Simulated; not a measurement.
Relaxed slabs of S4W2 in one surface cell, with vacuum along the third vector.

Level of theory: PBE with D3(BJ) dispersion (plane waves to 420 eV, PAW).

Set-up: 6 atoms; mesh 9x9x1; 0.025 eV smearing; dipole correction on; all atoms relaxed; symmetry of the start imposed; no spin, no spin-orbit, no U.

Slab A:

```xyz
6
Lattice="3.1884 0.0000 0.0000 -1.5942 2.7612 0.0000 0.0000 0.0000 27.0000" Properties=species:S:1:pos:R:3 pbc="T T T"
W      1.5942     0.9204     9.5429
S      0.0000     1.8408     7.9767
S      0.0000     1.8408    11.1054
W      0.0000     1.8408    15.5845
S      3.1884     0.0000    14.0206
S      3.1884     0.0000    17.1502
```

Slab B:

```xyz
6
Lattice="3.1884 0.0000 0.0000 -1.5942 2.7612 0.0000 0.0000 0.0000 27.0000" Properties=species:S:1:pos:R:3 pbc="T T T"
W      1.5942     0.9204     9.5437
S      0.0000     1.8408     7.9778
S      0.0000     1.8408    11.1077
W      1.5942     0.9204    16.2330
S      0.0000     1.8408    14.6691
S      0.0000     1.8408    17.7990
```

Task: Rank these by energy (lowest first), as PBE with D3(BJ) dispersion gives it.

Result: A (0.00 eV a cell, gap 1.20 eV), B (0.09 eV a cell, gap 1.50 eV)
